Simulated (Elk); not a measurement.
Worked example: self-consistent single point of Dy (P-3m1, 2 atoms in the cell) in Elk.

Level of theory: Elk with PBE, all-electron FP-LAPW, Elk's shipped species files, APW+lo basis with extra local orbitals.

```
CELL_PARAMETERS angstrom
      1.80398    -3.12458     0.00000
      1.80398     3.12458     0.00000
      0.00000     0.00000     5.67825
ATOMIC_POSITIONS crystal
  Dy 0.33333 0.66667 0.25881
  Dy 0.66667 0.33333 0.75000
```
Moments meant for the start (each program seeds them in its own way; μB, in the order of the atoms Dy Dy): 5.0 5.0.

Reference input (self-consistent single point, DFT, PBE, all-electron FP-LAPW, Elk's shipped species files, APW+lo basis with extra local orbitals): xctype = 20; spinpol = true; rgkmax = 7.5; swidth = 0.00367493 Ha; ngridk = 5 5 3; reducebf = 0.8; gmaxvr = 16 1/bohr; nxlo = 2; lorbcnd = true; lmaxi = 2; nempty = 8 per atom; maxscl = 100. This run's input differs from it in these lines:

```diff
@@ -33,2 +33,8 @@
 
+epspot
+  3.7e-16
+
+epsengy
+  3.7e-14
+
 maxscl
```

Output (repeated stretches shortened):

```
│ Self-consistent loop started │
│ Loop number : 1 │
 total energy                :     -24031.8830508
 total moment                :    14.95598853
│ Loop number : 2 │
 total energy                :     -24043.6799996
 total moment                :    14.98715646
RMS change in Kohn-Sham potential (target) :    3.624050128     (  0.3700000000E-15)
Absolute change in total energy (target)   :    11.79694886     (  0.3700000000E-13)
│ Loop number : 3 │
 total energy                :     -24047.6208245
 total moment                :    14.96402908
RMS change in Kohn-Sham potential (target) :    3.545183901     (  0.3700000000E-15)
   [... lines left out ...]
│ Loop number : 98 │
 total energy                :     -24336.9672900
 total moment                :    9.778036425
RMS change in Kohn-Sham potential (target) :   0.7845113191E-08 (  0.3700000000E-15)
Absolute change in total energy (target)   :   0.2312088327E-05 (  0.3700000000E-13)
│ Loop number : 99 │
 total energy                :     -24336.9672920
 total moment                :    9.778036417
RMS change in Kohn-Sham potential (target) :   0.5565853406E-08 (  0.3700000000E-15)
Absolute change in total energy (target)   :   0.1418007741E-05 (  0.3700000000E-13)
│ Loop number : 100 │
Reached self-consistent loops maximum

Energies :
 Fermi                       :     0.229977094583
 xc effective B-field        :    -0.646108477473
 external B-field            :      0.00000000000
 total energy                :     -24336.9672922
 (external B-field energy excluded from total)

Density of states at Fermi energy :    368.1291662
 (states/Hartree/unit cell)

   [... lines left out ...]
Estimated indirect band gap :   0.3485962784E-03
   [... lines left out ...]
Estimated direct band gap   :   0.1761426665E-02
 at k-point     12

Charges :
 core                        :    92.00000000
 valence                     :    40.00000000
 interstitial                :    3.665826813
 muffin-tins (core leakage)
  species :    1 (Dy)
   atom    1                 :    64.16708659     (  0.4868025194E-05)
   atom    2                 :    64.16708659     (  0.4868025194E-05)
 total in muffin-tins        :    128.3341732
 total calculated charge     :    131.9985678
 total charge                :    132.0000000
 error                       :   0.1432203807E-02

Moments :
 interstitial                :   0.3824760872
 muffin-tins
  species :    1 (Dy)
   atom    1                 :    4.697780167
   atom    2                 :    4.697780167
 total in muffin-tins        :    9.395560334
 total moment                :    9.778036421

│ Self-consistent loop stopped │
```

The run ended unconverged after 100 iterations only by its own targets, which lie below double-precision round-off for a total energy of this size. The last changes printed are well below Elk's default targets (1e-6 for the potential, 1e-4 for the energy). The band gaps printed are spacings between levels on the coarse k-mesh: Dy is a metal.

The starting cell has typed, rounded lattice constants, without a prior relaxation at this level. Its lattice was rescaled by up to half a per cent. One atom was moved a little off its site on purpose. The run is ferromagnetic. Spin-orbit coupling is off, so the moments are spin only and leave out Dy's large orbital moment. The open 4f shell is treated as valence with plain PBE and no Hubbard U, which describes localised 4f electrons poorly: the high density of states at the Fermi level shouldn't be taken as that of real Dy. Values depend on the basis (sphere radii, cutoffs, local orbitals), which need not be converged.

Cost on one core of a shared machine: roughly 2 min.
